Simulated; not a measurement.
Al2Au, thickness series

Consider Al₂Au (space group Fm-3m, No. 225; a = 6.060 Å). Axes: x, y, z lie along the cube axes.

Free-standing slabs (3 atom(s) a layer) normal to [111] with 15 Å of vacuum; in-plane cell held at bulk.

Computed with PBE, no SOC.

Notes on the quantities. excess energy per area of both faces: slab less bulk energy over the cell's area: twice a surface energy; uncertain by up to 0.2 J/m².

```csv
case,shortest interatomic distance,change of the spacing d23 from its bulk value of 0.875 Å,excess energy per area of both faces,thickness between the outermost nuclei,change of the spacing d12 from its bulk value of 0.875 Å
base,2.624 Å,–,–,–,–
1 layer,2.539 Å,–,–,1.14 Å,-34.7 %
2 layers,2.574 Å,+2.4 %,2.0 J/m²,4.98 Å,-18.9 %
3 layers,2.568 Å,-4.6 %,2.1 J/m²,8.34 Å,?
4 layers,2.568 Å,-3.2 %,2.1 J/m²,11.85 Å,-21.3 %
5 layers,2.577 Å,?,2.1 J/m²,15.50 Å,-17.6 %
6 layers,2.574 Å,-0.5 %,2.1 J/m²,18.94 Å,-18.7 %
```

Task: Estimate the withheld entries from the other columns, since the spacings don't change smoothly with thickness.

Result: 
- 3 layers, change of the spacing d12 from its bulk value of 0.875 Å: -21.4 %
- 5 layers, change of the spacing d23 from its bulk value of 0.875 Å: +1.1 %

The excess energy carries the mismatch between the slab's and the bulk's meshes. Whether these cells are dynamically stable was not tested.
